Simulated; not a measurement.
**GaSe: response to strain**

Start from GaSe in the beta-GaS type structure (space group P6_3/mmc, No. 194; layered, stacked along the Cartesian z axis).

```
CELL_PARAMETERS angstrom
      3.75358     0.00000     0.00000
     -1.87679     3.25069     0.00000
      0.00000     0.00000    16.11790
ATOMIC_POSITIONS crystal
  Ga 0.33333 0.66667 0.17457
  Ga 0.66667 0.33333 0.67457
  Ga 0.66667 0.33333 0.82543
  Ga 0.33333 0.66667 0.32543
  Se 0.33333 0.66667 0.60270
  Se 0.66667 0.33333 0.10270
  Se 0.66667 0.33333 0.39730
  Se 0.33333 0.66667 0.89730
```

Cartesian axes are those of the cell as printed.

Strains are applied to the cell and any free atomic positions relax; under biaxial strain the out-of-plane vector relaxes too.

Levels (PAW): r2SCAN+rVV10 (500 eV, no spin-orbit coupling); HSE06 (420 eV, no SOC).

Band gaps by level, all at the geometries relaxed with r2SCAN+rVV10:

| case | r2SCAN+rVV10 | HSE06 |
|---|---|---|
| base | 1.47 eV | 1.89 eV |
| biaxial strain +1.47 %, plane normal [001], relaxed out of plane | 1.10 eV | ___ |
| biaxial strain +4.43 %, plane normal [001], relaxed out of plane | 0.46 eV | ___ |
| biaxial strain +4.59 %, plane normal [001], relaxed out of plane | 0.43 eV | ___ |

**Question.** Complete the table.

**Answer.** 
- biaxial strain +1.47 %, plane normal [001], relaxed out of plane, HSE06: 1.51 eV
- biaxial strain +4.43 %, plane normal [001], relaxed out of plane, HSE06: 0.84 eV
- biaxial strain +4.59 %, plane normal [001], relaxed out of plane, HSE06: 0.81 eV

Single points use the geometry relaxed with r2SCAN+rVV10. Whether these cells are dynamically stable was not tested.
